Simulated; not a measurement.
Unnamed-code run on CaSi (Cm, 4 atoms in the cell): self-consistent single point.

Level of theory: LDA (PW92), default PAW files made with PBE (plane waves; the unnamed code).

```
CELL_PARAMETERS angstrom
      2.28886    -5.37240     0.00000
      2.28886     5.37240     0.00000
      0.00000     0.00000     3.92493
ATOMIC_POSITIONS crystal
  Ca 0.13851 0.86149 0.26274
  Ca 0.86149 0.13851 0.75000
  Si 0.43155 0.56845 0.25000
  Si 0.56845 0.43155 0.75000
```

Reference input (self-consistent single point, DFT, LDA (PW92), plane waves, default PAW files made with PBE): basis.ecutwfc = 420 eV; kpoints.mp_grid.grid = 8 8 9; hamiltonian.xc = lda; hamiltonian.pseudopotentials = {kind: paw} (the program's default PAW files); scf.occupations.method = fermi_dirac; scf.occupations.width = 0.1 eV. This run's input differs from it in these lines:

Unnamed-code input:
```diff
@@ -15,3 +15,3 @@
   mp_grid:
-    grid: [8, 8, 9]
+    grid: [15, 15, 16]
 hamiltonian:
@@ -22,4 +22,3 @@
   occupations:
-    method: fermi_dirac
-    width: 0.1
+    method: tetrahedron
 output:
```

The program printed (abridged):

```
SCF iter   1: F=—  HF=-4764.916620 eV  |F-HF|=—  |Δ(HF+E_count)|=         —  Δρ=4.48e-3  dr2=1.97e-2  ethr=1.77e-3  ⟨swp⟩=9.1  Hψ=115305  notcnv=0
all-band conjugate gradients solve this SCF's bands
preconditioner: auto → Kerker (q_TF=auto, 2.220 Å⁻¹)
SCF iter   2: F=—  HF=-4764.914787 eV  |F-HF|=—  |Δ(HF+E_count)|=   1.83e-3  Δρ=2.71e-3  dr2=8.16e-3  ethr=7.02e-5  ⟨swp⟩=2.0  Hψ=28846  notcnv=0
SCF iter   3: F=—  HF=-4764.913186 eV  |F-HF|=—  |Δ(HF+E_count)|=   1.60e-3  Δρ=2.58e-4  dr2=6.58e-5  ethr=2.91e-5  ⟨swp⟩=2.5  Hψ=26771  notcnv=0
   [... lines left out ...]
SCF iter   5: F=—  HF=-4764.913195 eV  |F-HF|=—  |Δ(HF+E_count)|=   1.10e-6  Δρ=1.80e-5  dr2=3.51e-7  ethr=4.79e-8  ⟨swp⟩=3.7  Hψ=32380  notcnv=0  defer=1
SCF iter   6: F=-4764.913196 eV  HF=-4764.913196 eV  |F-HF|=5.76e-9  |Δ(HF+E_count)|=   5.47e-7  Δρ=5.49e-6  dr2=4.24e-8  ethr=3.57e-10  ⟨swp⟩=4.0  Hψ=60359  notcnv=0
the band table was not solved further: it holds the bands as the self-consistency loop left them (on a frozen-density pass, as that pass's own solve left …
SCF 1 converged in 6 iterations: F = -4764.913196 eV  dr2 = 4.24e-8
Stability not checked (fill_not_monotonic)
Free energy (F): -4764.913196 eV
Internal energy: -4764.913196 eV  (E = F + TS)
E sigma→0 (E₀):  -4764.913196 eV
Entropy (-TS):   -0.000000 eV (-0.000 meV/atom)
Fermi energy:    7.247077 eV
--- Forces (eV/Å), atoms counted from 1 ---
  atom   1  Ca    -0.00000000     0.05176643    -0.15259885
  atom   2  Ca     0.00000000    -0.05469464     0.04114131
  atom   3  Si    -0.00000000     0.01031474     0.01594016
  atom   4  Si     0.00000000    -0.00738619     0.09552199
--- Stress (GPa, compression-positive) ---
       -4.487001       0.000000      -0.000000
        0.000000      -3.711509       0.106956
       -0.000000       0.106956      -4.443337
  P = ⅓ Tr σ = -4.2139 GPa (-42.139 kbar)
  The stress holds the Pulay correction. Without it, at fixed plane waves, as pw.x and ABINIT print it: P = -4.2314 GPa
```

The run converged in 6 iterations. Against the reference run the free energy goes up by 7.7 meV/atom, the pressure hardly changes (-4.19 to -4.21 GPa) and the largest force hardly changes (0.158 to 0.161 eV/Å). Most of the rise in free energy comes from dropping the smearing, whose entropy term (-TS) is -14.3 meV/atom in the reference run: the energy extrapolated to zero smearing only goes from -4764.9156 to -4764.9132 eV per cell. In a metal such as this, forces and stress under the tetrahedron method need not agree with the energy, so a smearing scheme is the safer choice for them.

The starting cell comes from a database of computed structures (which also holds hypothetical and non-ambient phases and stackings), without a prior relaxation at this level. Its lattice was rescaled by up to half a per cent. One atom was moved a little off its site on purpose. With a pressure of about -4 GPa the cell is away from its equilibrium volume at this level. The unnamed code's pressure includes its estimate of the finite-basis (Pulay) stress.

Cost on one core of a shared machine: roughly 2 min.
